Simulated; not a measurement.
Consider a (001) superlattice of 6 double layers of Si and 6 of AlP (both in the zinc blende type), in-plane lattice that of AlP; at each interface one plane holds the two cations half and half, in a 1x2 pattern; the cell holds Al12Si24P12.

All values below come from PBE (plane waves to 420 eV, PAW). Spin–orbit coupling is left out; PBE gaps are too small against experiment. Its k-point mesh 6×3×1, Fermi–Dirac width 0.01 eV.

Predict its period and gap.


- period: 32.83 Å
- in-plane lattice vector: 3.895 Å
- PBE gap of the superlattice over the mesh and listed points off it: under 0.05 eV; the highest valence state at Γ is localised on a few atoms, mostly Si with some Al, so it is not a state spread through the Si layer
